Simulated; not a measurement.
## Convergence study of the plane-wave cutoff for ZrCl2 (R3m, 3 atoms in the cell)

```
CELL_PARAMETERS angstrom
      1.69730     0.97994     6.63895
     -1.69730     0.97994     6.63895
      0.00000    -1.95987     6.63895
ATOMIC_POSITIONS crystal
  Zr 0.00258 0.00258 0.00258
  Cl 0.41911 0.41911 0.41911
  Cl 0.24771 0.24771 0.24771
```

Method: PBEsol, default PAW files made with PBE (plane waves).

Base settings: basis.ecutwfc = 30.9 Ry; kpoints.mp_grid.grid = 9 9 9; hamiltonian.xc = pbesol; hamiltonian.pseudopotentials = {kind: paw} (the program's default PAW files); scf.occupations.method = fermi_dirac; scf.occupations.width = 0.0037 Ry.

The second cell is the first with its lattice scaled by 0.98.

The mesh stays at the base's, so the ladder's end is converged at best in this setting alone.

The first pressure column holds the program's estimate of the finite-basis (Pulay) stress, which hides part of the cutoff error; the other is without it.

Only quantities that move along the ladder and can be compared are tabulated.

The count of work is k-points × plane waves × bands × iterations; it is no time. 

The starting cell comes from a database of computed structures (which also holds hypothetical and non-ambient phases and stackings), without a prior relaxation at this level. Its lattice was rescaled by up to half a per cent. One atom was moved a little off its site on purpose.

```csv
basis.ecutwfc,free energy less the last step's (meV/atom),energy of the compressed cell less the first (meV/atom),pressure (GPa),pressure without the Pulay estimate (GPa),largest difference of a force vector from the last step's (eV/Å),count of work / last
10.7 Ry,4116.35,-15.05,-3.87,-93.17,0.622,0.072
12.5 Ry,1914.90,5.43,-3.17,-52.65,0.258,0.082
14 Ry,995.74,3.96,-1.73,-32.00,0.233,0.094
15.4 Ry,519.83,11.66,-0.83,-19.57,0.244,0.10
16.9 Ry,243.29,14.21,-0.84,-11.34,0.189,0.12
18.4 Ry,106.76,10.21,-1.37,-6.70,0.105,0.14
21.7 Ry,17.18,4.24,-2.03,-2.98,0.009,0.16
24.6 Ry,3.97,3.86,-2.04,-2.27,0.002,0.19
27.9 Ry,0.89,3.82,-2.05,-2.09,0.002,0.24
30.9 Ry,0.35,3.75,-2.05,-2.07,0.001,0.27
33.8 Ry,0.22,3.72,-2.06,-2.06,0.000,0.30
37.1 Ry,0.14,3.72,-2.06,-2.06,0.000,0.35
41.5 Ry,0.08,3.71,-2.06,-2.06,0.000,0.42
46.3 Ry,0.04,3.71,-2.06,-2.06,0.000,0.48
54 Ry,0.03,3.71,-2.06,-2.06,0.000,0.62
61.7 Ry,0.02,3.71,-2.06,-2.06,0.000,0.74
74.2 Ry,0.00,3.71,-2.06,-2.06,0.000,1.0
```

Coarsest basis.ecutwfc that holds the pressure within 0.05 GPa of the last step, with all finer ones: 21.7 Ry, at 0.16 of the last step's count of work; the step before is off by 0.69 GPa.

Coarsest basis.ecutwfc that holds the forces within 0.005 eV/Å of the last step, with all finer ones: 24.6 Ry, at 0.19 of the last step's count of work; the step before is off by 0.009 eV/Å.

Coarsest basis.ecutwfc that holds the free energy within 0.5 meV/atom of the last step, with all finer ones: 30.9 Ry, at 0.27 of the last step's count of work; the step before is off by 0.89 meV/atom.

The energy difference between the two cells stays within 1 meV/atom of the last step's from 21.7 Ry on, the total only from 27.9 Ry on: much of the error is common to both cells and cancels.

At the lowest cutoff the pressure without the Pulay estimate lies 91.1 GPa under the last step's, the usual sign of Pulay stress in an incomplete plane-wave basis.

Keys are those of the program.
